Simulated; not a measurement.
Cells marked so need not be the phases stable at ambient conditions, and some may be hypothetical.

 Where the default PAW files enter, the runs use the earlier of the program's two default sets.

No gap correction and no spin-orbit coupling; mid-gap values are interpolated between computed energies.

A. AlGaN₂ (P3m1, not sure to be the ambient phase, 4 atoms a cell, 10.9 Å³ an atom), along the normal of (001)
B. KSrCO3F (P-6m2, not sure to be the ambient phase, 7 atoms a cell, 16.7 Å³ an atom, -3 GPa at this level), along the normal of (100)
C. PbIF (P4/nmm, not sure to be the ambient phase, 6 atoms a cell, 26.5 Å³ an atom), along the normal of (001)

**Question.** Rank these by mid-gap decay constant of the slowest evanescent state (lowest first), as r2SCAN gives it.

**Answer.** A (0.23 1/Å), C (0.33 1/Å), B (0.48 1/Å)
